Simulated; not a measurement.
**BN, response to strain**

The parent structure is BN in the zinc blende structure (space group F-43m, No. 216).

```
CELL_PARAMETERS angstrom
      0.00000     1.81234     1.81234
      1.81234     0.00000     1.81234
      1.81234     1.81234     0.00000
ATOMIC_POSITIONS crystal
  B  0.00000 0.00000 0.00000
  N  0.25000 0.25000 0.25000
```

Cartesian axes are those of the cell as printed.

Strains are applied to the cell and any free atomic positions relax.

Calculations: PBE/PAW, without spin-orbit coupling.

Notes on the quantities. energy relative to the base: free energy F; pressure: mean of the normal stresses, compression positive.

```json
[
 {"case": "base", "band gap": "4.46 eV", "smallest direct gap": "8.79 eV", "energy relative to the base": "0 meV/atom", "pressure": "0.00 GPa", "gap character": "–"},
 {"case": "uniaxial strain ε_zz = −3.00 %", "band gap": "3.95 eV", "smallest direct gap": "8.61 eV", "energy relative to the base": "+13 meV/atom", "pressure": "11.94 GPa", "gap character": "indirect, Γ → M"},
 {"case": "uniaxial strain ε_zz = −2.50 %", "band gap": "…", "smallest direct gap": "8.64 eV", "energy relative to the base": "+9.2 meV/atom", "pressure": "9.84 GPa", "gap character": "indirect, Γ → M"},
 {"case": "uniaxial strain ε_zz = −1.00 %", "band gap": "4.29 eV", "smallest direct gap": "8.73 eV", "energy relative to the base": "+1.5 meV/atom", "pressure": "3.80 GPa", "gap character": "indirect, Γ → M"},
 {"case": "uniaxial strain ε_zz = −0.50 %", "band gap": "4.38 eV", "smallest direct gap": "8.76 eV", "energy relative to the base": "+0.4 meV/atom", "pressure": "…", "gap character": "indirect, Γ → M"},
 {"case": "uniaxial strain ε_zz = +0.50 %", "band gap": "…", "smallest direct gap": "8.74 eV", "energy relative to the base": "+0.4 meV/atom", "pressure": "-1.83 GPa", "gap character": "indirect, Γ → X"},
 {"case": "uniaxial strain ε_zz = +1.00 %", "band gap": "4.36 eV", "smallest direct gap": "8.69 eV", "energy relative to the base": "+1.4 meV/atom", "pressure": "-3.63 GPa", "gap character": "indirect, Γ → X"},
 {"case": "uniaxial strain ε_zz = +1.50 %", "band gap": "4.31 eV", "smallest direct gap": "8.64 eV", "energy relative to the base": "+3.2 meV/atom", "pressure": "-5.38 GPa", "gap character": "indirect, Γ → X"},
 {"case": "uniaxial strain ε_zz = +2.00 %", "band gap": "4.27 eV", "smallest direct gap": "8.59 eV", "energy relative to the base": "+5.7 meV/atom", "pressure": "…", "gap character": "indirect, Γ → X"},
 {"case": "uniaxial strain ε_zz = +2.50 %", "band gap": "4.22 eV", "smallest direct gap": "8.54 eV", "energy relative to the base": "+8.9 meV/atom", "pressure": "-8.76 GPa", "gap character": "indirect, Γ → X"}
]
```

Task: Complete the table.

Result: 
- uniaxial strain ε_zz = −2.50 %, band gap: 4.04 eV
- uniaxial strain ε_zz = −0.50 %, pressure: 1.88 GPa
- uniaxial strain ε_zz = +0.50 %, band gap: 4.41 eV
- uniaxial strain ε_zz = +2.00 %, pressure: -7.09 GPa

Stability against distortions was not tested. k-point labels follow each cell's own Brillouin zone.
